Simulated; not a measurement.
A structure of tetragonal HfO2 (1 1 0) on alpha cristobalite (0 0 1), 1 Ge on Hf sites at each interface, 2 anions of the cut taken off so that formal charges cancel (film strained to the substrate, faces as cut) off equilibrium:

```
CELL_PARAMETERS angstrom
      5.08305     0.00000     0.20817
      0.00000     5.08305     0.20656
      3.61955    -1.47608    25.29625
ATOMIC_POSITIONS crystal
  Si 0.16661 0.33234 0.15918
  Si 0.90283 0.89451 0.01601
  Si 0.73424 0.39188 0.08599
  Si 0.16789 0.83619 0.23263
  O  0.12667 0.54898 0.20732
  O  0.42380 0.40995 0.11523
  O  0.83589 0.67298 0.06139
  O  0.90849 0.31439 0.13060
  O  0.19353 0.04912 0.18580
  O  0.75458 0.16617 0.03945
  Si 0.89545 0.34870 0.45151
  Si 0.60075 0.90743 0.30527
  Si 0.46269 0.41387 0.37817
  Si 0.89120 0.85878 0.52343
  O  0.94368 0.56993 0.49551
  O  0.15860 0.33851 0.40497
  O  0.49077 0.70401 0.35242
  O  0.64072 0.41693 0.42456
  O  0.91854 0.88191 0.28169
  O  0.82662 0.06681 0.48028
  O  0.44129 0.85350 0.25680
  O  0.55789 0.20274 0.33028
  Ge 0.68561 0.54391 0.62598
  Hf 0.28952 0.00597 0.61518
  O  0.13187 0.96363 0.55085
  O  0.63936 0.80876 0.57499
  O  0.50307 0.32429 0.59174
  Hf 0.07477 0.50880 0.71460
  Hf 0.62162 0.01838 0.71820
  O  0.41742 0.70578 0.67250
  O  0.30048 0.17550 0.68938
  O  0.92183 0.78461 0.65510
  O  0.84886 0.30077 0.66285
  Hf 0.50345 0.59463 0.82024
  Hf 0.02232 0.10446 0.82355
  O  0.80560 0.75354 0.75905
  O  0.76313 0.26823 0.77179
  O  0.32561 0.89885 0.77955
  O  0.21799 0.43135 0.78031
  Ge 0.98135 0.56290 0.92264
  Hf 0.42563 0.07472 0.92393
  O  0.19613 0.79576 0.88208
  O  0.30422 0.27471 0.86241
  O  0.69531 0.88173 0.86037
  O  0.76895 0.36171 0.89002
  O  0.75640 0.80328 0.96379
  O  0.21713 0.91879 0.99125
  O  0.18443 0.39156 0.95808
```

Level of theory: PBE (plane waves to 420 eV, PAW). Scalar-relativistic, without spin–orbit coupling; the runs are not spin-polarised. Its k-point mesh 5×5×1, Fermi–Dirac width 0.05 eV.

Task: What forces act on the atoms (eV/Å, in the order given), and what is the pressure?

Result: 
```csv
atom,Fx,Fy,Fz
Si1,0.049,0.045,0.009
Si2,-0.020,-0.139,-0.248
Si3,0.030,0.069,0.027
Si4,-0.068,0.005,-0.072
O5,0.013,-0.023,0.069
O6,0.014,0.010,-0.037
O7,-0.043,-0.046,0.141
O8,-0.026,-0.028,0.058
O9,-0.015,-0.032,-0.042
O10,-0.045,0.118,-0.019
Si11,-0.084,0.026,-0.221
Si12,0.000,-0.063,-0.242
Si13,0.075,-0.003,-0.345
Si14,-0.124,0.213,-0.128
O15,0.087,0.041,0.145
O16,-0.134,-0.034,0.124
O17,-0.052,-0.067,0.216
O18,0.080,-0.007,0.195
O19,-0.042,0.002,0.144
O20,-0.002,-0.055,0.026
O21,0.065,0.027,0.009
O22,-0.010,0.115,0.104
Ge23,0.095,-0.042,0.478
Hf24,-0.045,-0.036,0.211
O25,-0.071,-0.030,-0.223
O26,0.148,-0.063,-0.129
O27,-0.077,-0.011,-0.255
Hf28,-0.219,0.117,0.085
Hf29,0.132,0.029,0.534
O30,0.011,0.052,-0.279
O31,-0.197,-0.088,-0.137
O32,0.247,0.001,-0.241
O33,-0.074,-0.001,-0.256
Hf34,-0.037,0.074,0.299
Hf35,0.002,-0.026,0.614
O36,0.011,0.074,-0.050
O37,-0.013,-0.117,-0.108
O38,0.198,0.091,-0.295
O39,0.003,-0.184,-0.157
Ge40,0.058,0.236,0.146
Hf41,-0.032,0.265,0.224
O42,-0.146,0.038,-0.184
O43,0.058,-0.023,-0.247
O44,0.010,-0.082,-0.247
O45,0.024,-0.095,-0.100
O46,0.239,0.030,0.182
O47,-0.034,-0.099,0.078
O48,-0.041,-0.282,0.141
```

Pressure: 1.74 GPa.
